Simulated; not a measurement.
How far to go with shifted k-point meshes: ZrAu (P4mm, 2 atoms in the cell)

```xyz
2
Lattice="3.1562 0.0000 0.0000 0.0000 3.1562 0.0000 0.0000 0.0000 3.9058" Properties=species:S:1:pos:R:3 pbc="T T T"
Zr     0.0000     0.0000     0.0500
Au     1.5781     1.5781     1.9529
```

Method of the run: PBEsol, default PAW files made with PBE (plane waves).

Base settings: basis.ecutwfc = 30.9 Ry; kpoints.mp_grid.grid = 10 10 9; hamiltonian.xc = pbesol; hamiltonian.pseudopotentials = {kind: paw} (the program's default PAW files); scf.occupations.method = gaussian; scf.occupations.width = 0.0073 Ry.

In this ladder: kpoints.mp_grid.shift = 0.5 0.5 0.5.

Only quantities that move along the ladder and can be compared are tabulated.

The count of work is k-points × plane waves × bands × iterations; it is no time. 

The starting cell comes from a database of computed structures (which also holds hypothetical and non-ambient phases and stackings), without a prior relaxation at this level. Its lattice was rescaled by up to half a per cent. One atom was moved a little off its site on purpose. The program's pressure includes its estimate of the finite-basis (Pulay) stress.

Steps (kpoints.mp_grid.grid): 2 2 2; 3 3 2; 3 3 3; 4 4 3; 5 5 4; 6 6 5; 7 7 6; 8 8 7; 9 9 7; 10 10 8; 11 11 9; 12 12 10; 13 13 11; 15 15 12; 17 17 13; 18 18 15; 20 20 17; 23 23 18; 25 25 20; 28 28 22; 31 31 25; 34 34 28.

What is the coarsest kpoints.mp_grid.grid that holds the pressure within 0.05 GPa of the last step, with all finer ones?

15 15 12, at 0.10 of the last step's count of work; the step before is off by 0.12 GPa.

What is the coarsest kpoints.mp_grid.grid that holds the forces within 0.005 eV/Å of the last step, with all finer ones?

20 20 17, at 0.23 of the last step's count of work; the step before is off by just over 0.005 eV/Å, so it narrowly misses the limit (the table rounds it to 0.005).

What is the coarsest kpoints.mp_grid.grid that holds the free energy within 5 meV/atom of the last step, with all finer ones?

9 9 7, at 0.028 of the last step's count of work; the step before is off by 12 meV/atom.

| kpoints.mp_grid.grid | free energy less the last step's (meV/atom) | pressure (GPa) | largest difference of a force vector from the last step's (eV/Å) | count of work / last |
|---|---|---|---|---|
| 2 2 2 | 435.72 | 1.31 | 0.024 | 0.00047 |
| 3 3 2 | 84.03 | 0.91 | 0.052 | 0.0016 |
| 3 3 3 | 136.54 | 0.17 | 0.043 | 0.0033 |
| 4 4 3 | 123.95 | -0.34 | 0.202 | 0.0028 |
| 5 5 4 | -3.24 | -2.72 | 0.011 | 0.0056 |
| 6 6 5 | -4.52 | -2.31 | 0.010 | 0.0084 |
| 7 7 6 | 8.85 | -2.63 | 0.020 | 0.014 |
| 8 8 7 | -12.09 | -2.63 | 0.018 | 0.019 |
| 9 9 7 | 2.15 | -2.38 | 0.001 | 0.028 |
| 10 10 8 | 1.28 | -2.61 | 0.002 | 0.028 |
| 11 11 9 | -1.69 | -2.56 | 0.002 | 0.049 |
| 12 12 10 | 3.47 | -2.51 | 0.010 | 0.049 |
| 13 13 11 | -0.48 | -2.68 | 0.007 | 0.078 |
| 15 15 12 | 0.26 | -2.57 | 0.004 | 0.10 |
| 17 17 13 | -0.95 | -2.54 | 0.004 | 0.15 |
| 18 18 15 | 0.80 | -2.54 | 0.005 | 0.17 |
| 20 20 17 | 0.15 | -2.55 | 0.000 | 0.23 |
| 23 23 18 | 0.09 | -2.56 | 0.002 | 0.33 |
| 25 25 20 | -0.21 | -2.58 | 0.001 | 0.42 |
| 28 28 22 | -0.02 | -2.56 | 0.001 | 0.54 |
| 31 31 25 | -0.03 | -2.57 | 0.001 | 0.83 |
| 34 34 28 | 0.00 | -2.57 | 0.000 | 1.0 |

Keys are those of the program.
